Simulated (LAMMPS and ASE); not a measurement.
Interatomic potentials scored against PBE on 6 thermal frames of Zr (hcp), 64 atoms, from CHGNet MD at 300 K and 0 GPa (started from the crystal; by its diffusion the run was solid).

Reference: DFT, PBE, plane waves, the unnamed code's default PAW set, run with the unnamed code at one k-point, whose own sampling error enters the misses (most for metals); rms force 0.54 eV/Å, static pressure -0.3 GPa, which carries the basis error of a finite cutoff. Potentials ran in LAMMPS and ASE. The frames were drawn by MD with CHGNet 0.3.0, so they lie where that potential goes, which can favour it. The MPtrj networks were trained on PBE and PBE+U, and their training set holds relaxations of crystals, many of these compositions among them. Potentials trained on another functional, or fitted to measurement, also carry the gap between that and the reference.

- CHGNet 0.3.0: CHGNet 0.3.0, trained on MPtrj (PBE and PBE+U)
- EAM-type Zr_mm.eam.fs: classical MD, LAMMPS pair style eam/fs, file Zr_mm.eam.fs
- SevenNet-0: SevenNet-0, trained on MPtrj
- SevenNet-l3i5: SevenNet-l3i5, trained on MPtrj
- fitted Lennard-Jones: Lennard-Jones 12-6 pair potential, with sigma and epsilon fitted to these very forces
- CHGNet r2SCAN: CHGNet transfer-learned on r2SCAN data
- EAM-type CuZr_mm.eam.fs: classical MD, LAMMPS pair style eam/fs, file CuZr_mm.eam.fs (outside the ground it was made for)

| potential | force RMSE (eV/Å) | RMSE over rms force | force correlation | relative energy RMSE (meV/atom) | static pressure miss (GPa) |
|---|---|---|---|---|---|
| fitted Lennard-Jones | 0.18 | 0.33 | 0.94 | 0.96 | +5.2 |
| EAM-type Zr_mm.eam.fs | 0.19 | 0.36 | 0.94 | 1.7 | -1.0 |
| EAM-type CuZr_mm.eam.fs | 0.20 | 0.38 | 0.94 | 2.6 | -0.4 |
| SevenNet-l3i5 | 0.24 | 0.45 | 0.95 | 2.3 | +0.5 |
| SevenNet-0 | 0.27 | 0.50 | 0.97 | 2.6 | +0.4 |
| CHGNet 0.3.0 | 0.30 | 0.56 | 0.95 | 2.7 | +0.2 |
| CHGNet r2SCAN | 0.47 | 0.89 | 0.85 | 4.4 | -0.3 |
